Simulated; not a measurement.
Start from GaSb in the zinc blende structure (space group F-43m, No. 216; a = 6.2141 Å).

Computed with PBE (PAW, no spin-orbit coupling), earlier PAW set.

Base values:

| Item | Result |
|---|---|
| Lattice parameter a | 6.214 Å |
| Band gap | zero |

One thing is altered: every Sb is replaced by Co, then cell and atoms are relaxed.

Tabulated Pauling electronegativity and covalent radius: Sb 2.05, 1.39 Å; Co 1.88, 1.26 Å.

Estimate the effect on the lattice parameter a and band gap.

The lattice parameter a decreases by 0.883 Å, from 6.214 Å to 5.331 Å; the band gap remains zero.

Spin-orbit coupling, missing from the scalar runs, can matter with Sb. No phonon test of stability was made. As relaxed here, GaCo is a hypothetical phase, not in the database extracts checked. Starting moments died away, wholly or in part, for Sb → Co; another magnetic solution may exist. The final runs are not spin-polarised. The zero or small gap of GaSb can change with the level of theory.
